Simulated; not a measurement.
**Effect of Si → Hg on RuSi**

Base system: RuSi (space group P2_13, No. 198; a = 4.690 Å).

The change: Hg takes the place of Si on all its sites, then cell and atoms are relaxed.

Calculations: PBEsol (PAW, no spin-orbit coupling), earlier PAW set. Γ-centred 9×9×9 mesh, Fermi–Dirac width 0.05 eV, for the changed cell.

The density goes up by 6.56 g/cm³ (8.32 g/cm³ → 14.88 g/cm³) and the lattice parameter a grows by 0.823 bohr (8.863 bohr → 9.686 bohr). The shortest interatomic distance grows by 0.633 bohr to 5.128 bohr and the band gap changes from 0.24 eV to zero.

Final structure:

```yaml
crystal:
  lattice:
    - [5.12561, 0.00000, 0.00000]
    - [0.00000, 5.12561, 0.00000]
    - [0.00000, 0.00000, 5.12561]
  atoms:
    - { symbol: Ru, position: [0.15060, 0.15060, 0.15060] }
    - { symbol: Ru, position: [0.65060, 0.34940, 0.84940] }
    - { symbol: Ru, position: [0.84940, 0.65060, 0.34940] }
    - { symbol: Ru, position: [0.34940, 0.84940, 0.65060] }
    - { symbol: Hg, position: [0.84495, 0.84495, 0.84495] }
    - { symbol: Hg, position: [0.34495, 0.65505, 0.15505] }
    - { symbol: Hg, position: [0.15505, 0.34495, 0.65505] }
    - { symbol: Hg, position: [0.65505, 0.15505, 0.34495] }
```

Cost of the whole job for the changed cell (relaxation, final SCF and bands): around 4 core-minutes (rough).

With Hg present, leaving out spin-orbit coupling can change the band edges. Whether these cells are dynamically stable was not tested. As relaxed here, HgRu is a hypothetical phase, not in the database extracts checked. The final runs are not spin-polarised. HgRu has a high density of states at the Fermi level and may be magnetic at this level. A zero or small gap of RuSi can be the functional's error rather than a property of the material.
